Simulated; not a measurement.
Substrate model: Si(111) 1x1 surface, 6 top atoms, 3 bilayers, bottom bilayer H-capped and fixed, every top atom capped by H; cell 11.5 x 6.6 Å; two neighbouring H replaced by OH; about 7 Å thick over the host's atoms, 18 atoms held. Method: PBE-D3(BJ) (plane waves to 420 eV, PAW). Sampling: 1x2x1 k points. The slab states were run without spin polarisation. A thicker slab or a larger cell can move such energies by a tenth of an eV or more. Barriers come from a climbing-image nudged elastic band between relaxed ends, or a saddle search from its top (force threshold 0.05 eV/Å), without zero-point or thermal terms. The program's default check of the saddle order raised no doubt, which doesn't prove first order. The ends were relaxed from one prepared geometry each.

Elementary step: H2O attacks the fragment of BCl3 (twice exchanged) and HCl forms. It starts from the surface left by an earlier step (the surface fragment of BCl3 exchanges a second ligand with a neighbouring O-H group), after HCl has left. Bonds to break: B(a0)-Cl(a3), O(c0)-H(c1). Bonds to form or keep: B(a0)-O(c0), Cl(a3)-H(c1).

Relaxed start, atoms near the reaction:

```
atom    x (Å)   y (Å)   z (Å)
------  -----  ------  ------
Si(1)   2.081   3.347   9.500
Si(2)   1.912   1.139   8.722
H(14)   0.036   0.117  11.045
Si(15)  3.833   0.002   9.386
Si(16)  5.595   3.362   9.502
Si(17)  5.756   1.145   8.735
Si(18)  3.835   4.485   8.499
H(29)   3.826  -0.127  10.895
H(44)   7.641   0.111  11.049
O(46)   5.088   3.369  11.092
O(48)   2.594   3.304  11.090
B(a0)   3.845   3.384  11.754
Cl(a3)  3.782   4.618  13.158
O(c0)   3.928   1.903  12.660
H(c1)   3.885   1.120  12.057
H(c2)   3.156   1.843  13.254
```

Problem. Is there a barrier, and what are it and the reaction energy?

Solution. Barrier 0.63 eV forward and 1.07 eV back, reaction energy -0.44 eV.

Problem. How long are the bonds that change, at the top of the path? Take each distance to the nearest periodic image.

Solution. At the start, the shortest Cl(a3)-H(c1) distance runs across the 6.6 Å edge of the cell, to the neighbouring copy of the fragment.
| pair | start (Å) | top (Å) | end (Å) |
|---|---|---|---|
| B(a0)-Cl(a3) | 1.87 | 2.81 | 3.78 |
| B(a0)-O(c0) | 1.74 | 1.55 | 1.39 |
| Cl(a3)-H(c1) | 3.33 | 2.43 | 1.31 |
| O(c0)-H(c1) | 0.99 | 1.02 | 1.84 |
